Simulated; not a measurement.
Step 2 of the relaxation of O vacancy + Al on the Si site + Al on the Si site in alpha quartz, charge 0: positions (Å) and forces (eV/Å). These are PBE, PAW (plane waves to 420 eV) values and carry that method's errors. 2×2×2 Γ-centred k-points, no spin polarisation. The relaxation began from host sites, with small random moves.

```
71
Lattice="10.0423 0.0000 0.0000 -5.0211 8.6968 0.0000 0.0000 0.0000 11.0190" Properties=species:S:1:pos:R:3:forces:R:3 pbc="T T T"
Al    -1.1896     1.9194     1.7410   -0.6799   -0.5495   -1.8808
Si     2.3959    -0.0012     3.6640    0.1583   -0.4526    0.0332
Si     1.3829     2.3136     0.0136   -0.6077   -0.5922   -1.4269
O      0.3182     1.8057     1.1073    1.5720    0.3776    0.3380
O      1.4254     1.0551     4.4057   -0.3319    0.0988   -0.4705
O      0.8849     3.6696     4.8968   -0.2111   -1.6672   -0.0490
O      3.3458     0.6974     2.5505   -0.0336    0.0431   -0.0920
O      2.8011     2.5601     0.7014    0.7101    0.2077    0.3043
Si    -1.1902     2.0602     7.3444    0.0350    0.1508    0.3464
Si     2.4019    -0.0116     9.1900   -0.1027    0.4479   -0.0652
Si     1.3285     2.2224     5.5019   -0.0878    1.2202    1.3525
O     -1.0713     3.2274     8.4771    0.1049    0.0552    0.0978
O      0.2486     1.7703     6.6634    0.1917   -0.0723   -0.4740
O      1.4770     1.1286     9.8711   -0.0404    0.4970    0.6126
O      0.9051     3.6765    10.2790   -0.3076    0.0905    0.0353
O      3.3479     0.6713     8.0565    0.1872   -0.1242   -0.0625
O      2.7636     2.5122     6.2267    0.0378   -0.2615   -0.0902
Si    -3.7027     6.4189     1.8272   -0.3629    0.1988   -0.0459
Al    -0.0285     4.4738     3.7320    1.0574    0.2644    1.8644
Si    -1.1982     6.6147    -0.0005   -0.1709   -0.1956   -0.0726
O     -3.5852     7.5866     2.9582    0.1289   -0.1025   -0.1120
O     -2.2829     6.0990     1.1204    0.4835    0.1658   -0.1474
O     -1.1274     5.4989     4.3852   -1.6406    1.0068    0.7090
O     -1.6945     8.0338     4.8163    0.0601    0.0833    0.0755
O      0.9209     5.0604     2.5605    0.9434    0.8799   -2.8113
O      0.2369     6.8902     0.6978   -0.2356    0.1880   -0.3266
Si    -3.7309     6.4295     7.3682    0.4193    0.0585   -0.0258
Si    -0.1169     4.3411     9.1822    0.2931   -0.3022    0.0665
Si    -1.2254     6.6547     5.5333   -0.1050   -0.5335   -0.5235
O     -3.5968     7.5945     8.4968   -0.1262   -0.2406   -0.0705
O     -2.2866     6.1689     6.6624   -0.2340    0.0909    0.2196
O     -1.0700     5.4463     9.8952   -0.0334   -0.0030    0.0629
O     -1.6702     7.9969    10.3126    0.0241   -0.1853    0.2344
O      0.8177     5.0385     8.0525    0.0482    0.2803   -0.2140
O      0.2206     6.9046     6.2301   -0.0348    0.1035   -0.1584
Si     3.8440     2.0747     1.8481    0.2148    0.0587   -0.1678
Si     7.4170    -0.0266     3.7311   -0.9539   -0.8532   -1.4489
Si     6.3059     2.2854    -0.0341    0.9802    0.1362    0.2441
O      3.9624     3.2359     2.9747    0.1327    0.1220    0.2425
O      5.2773     1.8129     1.1275   -0.2065   -0.1251    0.2692
O      6.4553     1.0709     4.3873   -0.4604    1.3631    0.9828
O      5.8412     3.6339     4.8335   -0.3546    1.1406   -1.0824
O      8.3268     0.6272     2.5816   -0.0331   -0.6000    1.3687
O      7.7948     2.5303     0.6025   -1.1854    0.8266   -0.2480
Si     3.8399     2.0504     7.3584   -0.3773    0.0521   -0.1150
Si     7.3996     0.0041     9.1733   -0.1311    0.1209    0.1876
Si     6.3328     2.2783     5.5120    0.1369   -1.3152    0.4581
O      3.9357     3.2265     8.4829   -0.0468   -0.0443   -0.0914
O      5.2777     1.8034     6.6525    0.0217   -0.1058    0.0344
O      6.4290     1.1179     9.8604   -0.0440   -0.2271   -0.1675
O      5.8164     3.6699    10.3049   -0.1545    0.1653   -0.1024
O      8.3508     0.6877     8.0541    0.0572    0.0082   -0.1907
O      7.7538     2.5649     6.2490    0.1806   -0.0974   -0.4309
Si     1.3436     6.4536     1.7799   -0.5761   -0.7111    1.8460
Si     4.9093     4.3605     3.6814   -0.3289   -0.5003    0.1615
Si     3.8387     6.6413    -0.0191   -0.0351    0.1260    0.0411
O      1.4235     7.5774     2.9710    0.2749    0.1520    0.0225
O      2.7692     6.1785     1.1162    0.7312    0.0166   -0.4738
O      3.9462     5.4566     4.3850    0.1131    0.1522    0.2402
O      3.3261     7.9901     4.8283    0.5754   -0.4192    0.8164
O      5.8053     5.0452     2.5157    0.3338   -0.0835    0.1968
O      5.2784     6.9004     0.6879    0.0449    0.0443    0.0156
Si     1.2947     6.4253     7.3439   -0.0665   -0.2736    0.3648
Si     4.8758     4.3524     9.1665    0.0524    0.0193    0.3050
Si     3.8194     6.6144     5.5327   -0.2735   -0.1897   -0.0992
O      1.4235     7.5899     8.4749    0.0282   -0.0590    0.0070
O      2.7322     6.1463     6.6480    0.1961   -0.0271   -0.1230
O      3.9404     5.4814     9.8745    0.0268   -0.1783   -0.2157
O      3.3361     8.0236    10.3082   -0.0346    0.0548    0.0104
O      5.8296     5.0404     8.0469   -0.0098   -0.0430   -0.0380
O      5.2438     6.8985     6.2390    0.0609    0.0679   -0.0538
```

The cell's energy here lies 2.12 eV above the relaxed end, reached after 13 steps.
